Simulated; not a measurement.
Results of r²SCANh (PAW) for antifluorite K2S.

Numerical settings: plane-wave cutoff 520 eV, 6×6×6 k mesh, Fermi–Dirac smearing 0.01 eV, scalar-relativistic PAW data made under PBE.

Pressure at four volumes; x = ln(V/33.781 Å³). One pressure is withheld.

| V (Å³/atom) | x | P (GPa) |
|---|---|---|
| 32.092 | -0.0513 | ? |
| 33.073 | -0.0212 | 0.445 |
| 33.781 | 0.0000 | -0.008 |
| 35.470 | 0.0488 | -0.902 |

Pass a parabola P(x) through the three rows shown, estimate the bulk modulus and its pressure derivative near zero pressure, and predict the withheld pressure.

Slopes between the rows: (-0.008 − (0.445))/(0.0000 − (-0.0212)) = -21.37 and (-0.902 − (-0.008))/(0.0488 − (0.0000)) = -18.32 GPa. Their difference over the span 0.0700 is c = 3.05/0.0700 = 43.6 GPa, so P(x) = 0.445 + (-21.37)(x − (-0.0212)) + 43.6 (x − (-0.0212))(x − (0.0000)). At the middle row B = −dP/dx = −[-21.37 + 43.6 × 0.0212] = 20.4 GPa, and B′ = dB/dP = 2c/B = 4.3. At x = -0.0513 the parabola gives 1.156 GPa; the run gives 1.164 GPa. The Birch–Murnaghan fit to the energies at all volumes has B0 = 20.4 GPa and B′ = 4.4.

The program is a code for electronic structure.
